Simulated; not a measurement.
Input and output of a self-consistent single point for CdI₂ (P-3m1, 12 atoms in the cell) (unnamed code).

Method: PBE, PAW files (plane waves; the unnamed code).

The change in words: lattice scaled by 0.97. Reference geometry:
```yaml
crystal:
  lattice:
    - [4.22194, 0.00000, 0.00000]
    - [-2.11097, 3.65630, 0.00000]
    - [0.00000, 0.00000, 28.67038]
  atoms:
    - { symbol: Cd, position: [0.00000, 0.00000, 0.00000] }
    - { symbol: Cd, position: [0.66667, 0.33333, 0.74995] }
    - { symbol: Cd, position: [0.33333, 0.66667, 0.25005] }
    - { symbol: Cd, position: [0.00000, 0.00000, 0.50000] }
    - { symbol: I, position: [0.00000, 0.00000, 0.30917] }
    - { symbol: I, position: [0.00000, 0.00000, 0.69083] }
    - { symbol: I, position: [0.66667, 0.33333, 0.44110] }
    - { symbol: I, position: [0.33333, 0.66667, 0.55890] }
    - { symbol: I, position: [0.33333, 0.66667, 0.80913] }
    - { symbol: I, position: [0.66667, 0.33333, 0.19087] }
    - { symbol: I, position: [0.66667, 0.33333, 0.94110] }
    - { symbol: I, position: [0.33333, 0.66667, 0.05890] }
```

Reference input (self-consistent single point, DFT, PBE, plane waves, PAW files): basis.ecutwfc = 420 eV; kpoints.mp_grid.grid = 5 5 1; hamiltonian.xc = pbe; hamiltonian.pseudopotentials = {kind: paw} (the program's default PAW files); scf.occupations.method = fixed. This run's input differs from it in these lines:

```diff
@@ -3,5 +3,5 @@
   lattice:
-    - [4.221937, 0.000000, 0.000000]
-    - [-2.110968, 3.656304, 0.000000]
-    - [0.000000, 0.000000, 28.670385]
+    - [4.095279, 0.000000, 0.000000]
+    - [-2.047639, 3.546615, 0.000000]
+    - [0.000000, 0.000000, 27.810273]
   atoms:
```

The program printed (abridged):

```
SCF iter   1: F=—  HF=-93138.284190 eV  |F-HF|=—  |Δ(HF+E_count)|=         —  Δρ=6.31e-2  dr2=3.50e1  ethr=3.10e-3  ⟨swp⟩=4.6  Hψ=2075  notcnv=0  defer=90
all-band conjugate gradients solve this SCF's bands
preconditioner: auto → Resta (q_TF=auto, 2.458 Å⁻¹)
SCF iter   2: F=—  HF=-93128.183112 eV  |F-HF|=—  |Δ(HF+E_count)|=    1.01e1  Δρ=1.30e-2  dr2=9.52e-1  ethr=3.10e-3  ⟨swp⟩=3.0  Hψ=1346  notcnv=0  defer=90
   [... lines left out ...]
SCF iter   7: F=—  HF=-93128.036274 eV  |F-HF|=—  |Δ(HF+E_count)|=   4.49e-4  Δρ=2.55e-5  dr2=3.77e-6  ethr=3.64e-8  ⟨swp⟩=2.0  Hψ=825  notcnv=0  defer=98
SCF iter   8: F=—  HF=-93128.036282 eV  |F-HF|=—  |Δ(HF+E_count)|=   8.40e-6  Δρ=1.45e-5  dr2=1.54e-6  ethr=1.75e-9  ⟨swp⟩=2.2  Hψ=1100  notcnv=0  defer=98
SCF iter   9: F=—  HF=-93128.036283 eV  |F-HF|=—  |Δ(HF+E_count)|=   8.91e-7  Δρ=4.02e-6  dr2=1.72e-7  ethr=7.12e-10  ⟨swp⟩=2.0  Hψ=1089  notcnv=0  defer=98
SCF iter  10: F=-93128.036284 eV  HF=-93128.036284 eV  |F-HF|=2.30e-9  |Δ(HF+E_count)|=   3.19e-7  Δρ=2.14e-6  dr2=3.25e-8  ethr=4.63e-11  ⟨swp⟩=17.0  Hψ=4146  notcnv=0
SCF 1 converged in 10 iterations: F = -93128.036284 eV  dr2 = 3.25e-8
Free energy (F): -93128.036284 eV
Internal energy: -93128.036284 eV  (E = F + TS)
E sigma→0 (E₀):  -93128.036284 eV
Fermi energy:    7.197466 eV
--- Forces (eV/Å), atoms counted from 1 ---
  atom   1  Cd    -0.00000000    -0.00000000     0.00000000
  atom   2  Cd    -0.00000000     0.00000000     0.00741000
  atom   3  Cd     0.00000000    -0.00000000    -0.00741000
  atom   4  Cd    -0.00000000     0.00000000     0.00000000
  atom   5  I     -0.00000000     0.00000000     0.99114697
  atom   6  I      0.00000000    -0.00000000    -0.99114697
  atom   7  I     -0.00000000    -0.00000000    -1.03533980
  atom   8  I      0.00000000     0.00000000     1.03533980
  atom   9  I     -0.00000000     0.00000000     0.98393961
   [... lines left out ...]
  atom  12  I      0.00000000     0.00000000     1.03759623
--- Stress (GPa, compression-positive) ---
        6.848199       0.000000      -0.000000
        0.000000       6.848199       0.000000
       -0.000000       0.000000       6.135809
  P = ⅓ Tr σ = 6.6107 GPa (66.107 kbar)
  The stress holds the Pulay correction. Without it, at fixed plane waves, as pw.x and ABINIT print it: P = 6.5902 GPa
```

The run converged in 10 iterations. Against the reference run the free energy rises by 86.1 meV/atom, the pressure goes from 2.31 to 6.61 GPa, the largest force goes from 0.353 to 1.038 eV/Å and the gap on the mesh goes from 2.540 to 2.578 eV.

The starting cell comes from a database of computed structures (which also holds hypothetical and non-ambient phases and stackings), without a prior relaxation at this level. Its lattice was rescaled by a random factor within 2.5 % of one. For this run, on top of that: lattice scaled by 0.97. Spin-orbit coupling is off. Forces in this geometry exceed 1 eV/Å. The unnamed code's pressure includes its estimate of the finite-basis (Pulay) stress.

Keys are those of the unnamed code.
